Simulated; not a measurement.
Take SrHfO3 in the cubic perovskite structure (space group Pm-3m, No. 221; a = 4.1063 Å) as the base.

It is then changed as follows: a hydrostatic pressure of 7.5 GPa.

Levels (PAW, earlier PAW set): PBEsol (420 eV, no spin-orbit coupling); HSE06 (420 eV, without spin-orbit coupling).

The geometry is relaxed with PBEsol.

* **PBEsol band gap**: 3.79 eV

Question: How does going to HSE06 change the band gap?

Answer: The band gap grows by 1.67 eV, from 3.79 eV to 5.46 eV.

Single points use the geometry relaxed with PBEsol. HSE06 was sampled on its mesh, a few special points and the semilocal edge points, so its gap is an upper bound. Spin-orbit coupling, missing from the scalar runs, can matter with Hf. Load acts through the strain it causes; cell and atoms are relaxed under it. No phonon test of stability was made. No other phases were tried under pressure. Many cubic perovskites are stable only at high temperature; tilts and polar distortions were not tested.
